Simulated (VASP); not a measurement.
CaB6: energy against strain

CaB6 (cab6, Pm-3m, 10.194 Å³/atom and stress up to 0.11 GPa in the relaxed cell, cube axes along x, y and z) under a strain ε along a cube axis (axis z), the other axes held. PBE in VASP (plane waves, PAW), 600 eV, 8×8×8 Γ-centred mesh, Gaussian smearing 0.05 eV; ions are relaxed, or left where forces stay under 0.02 eV/Å, within the symmetry of each cell.

Here s stands for strain and y for E less E0.

```
strain (%)  E less E0 (meV/atom)
----------  --------------------
-1.50                       3.34
-1.00                       1.51
-0.50                       0.40
0.00                        0.00
0.50                        0.28
1.00                        1.23
1.50                        2.81
3.00                           ?
```

Question: Fit y against s with a parabola, and predict the withheld value at s = 3.00.

Answer: Least squares gives y = 0.000 - 0.1621·s + 1.3671·s². Residuals (row less fit): 0.021, -0.019, -0.023, 0.000, 0.019, 0.025, -0.023; standard error 0.027 (degrees of freedom: 4). Twice the quadratic coefficient over the volume, 2 × 1.3671 meV × 10⁴ × 0.1602 / 10.194 Å³, is the elastic constant C11 = 430 ± 4 GPa (± standard error of the fit, which holds the terms cut off). At the withheld row, y = 0.000 - 0.1621 × 3.0 + 1.3671 × 3.0² = 11.818 meV/atom. The calculation gives 11.24 meV/atom, 0.578 meV/atom below the prediction (5.1 % of the range of y in the table). The row lies outside the fitted rows, so this is an extrapolation. From the scatter of the fitted rows alone, a prediction at this place has a standard error of 0.102 meV/atom, so the miss is 5.7 times that.

A polynomial of degree 3 through the 12 other runs of the series gives 11.24 there, so most of the miss is curvature that the fit leaves out. This level leaves no gap over 0.05 eV at strain -1.50, -1.00, -0.50, 0.50, 1.00, 1.50, 3.00 %. Rows are the converged runs of the series near zero and its far end, less any whose ions stayed unrelaxed beside relaxed ones; series whose fitted rows scatter by over a few per cent of the range, as at a crossing or softening among them, aren't shown in this form. Most that stay on the fit to the last digits aren't either.
